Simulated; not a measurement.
**Cs2AgBiBr6 with two functionals, biaxial strain −0.96 %, plane normal [110], relaxed out of plane**

Take Cs2AgBiBr6 (space group Fm-3m, No. 225; a = 11.477 Å) as the base. Axes: x, y, z lie along the cube axes.

(Cell as relaxed with PBE.)

Levels (PAW, earlier PAW set): PBE (420 eV, spin-orbit coupling left out); r2SCAN (500 eV, scalar-relativistic without spin-orbit coupling).

Each level relaxes its own structure. Both use a Γ-centred 5×5×5 k-mesh, which misses X and L, where the band edges of the cubic phase lie, so gaps read on it can be too wide, by as much as the small shifts under strain.

```json
[
 {"base": "volume per atom", "PBE": "37.79 Å³", "r2SCAN": "36.49 Å³"},
 {"base": "lattice parameter a", "PBE": "11.477 Å", "r2SCAN": "11.344 Å"},
 {"base": "band gap", "PBE": "1.33 eV", "r2SCAN": "1.67 eV"}
]
```

It is then changed as follows: biaxial strain −0.96 %, plane normal [110], relaxed out of plane (Cartesian); in-plane vectors clamped, the third vector and the atoms free.

```tsv
quantity	PBE	r2SCAN
band gap	1.26 eV	1.60 eV
out-of-plane strain	+1.07 %	+1.01 %
shift of the gap caused by the change	-0.07 eV	-0.08 eV
```

PBE's band gap lies 0.34 eV below r2SCAN's; PBE's out-of-plane strain lies 0.06 % above r2SCAN's. Neither level is exact; r2SCAN is the comparison here, not a measurement.

Spin-orbit coupling, missing from the scalar runs, can matter with Bi. No phonon test of stability was made.
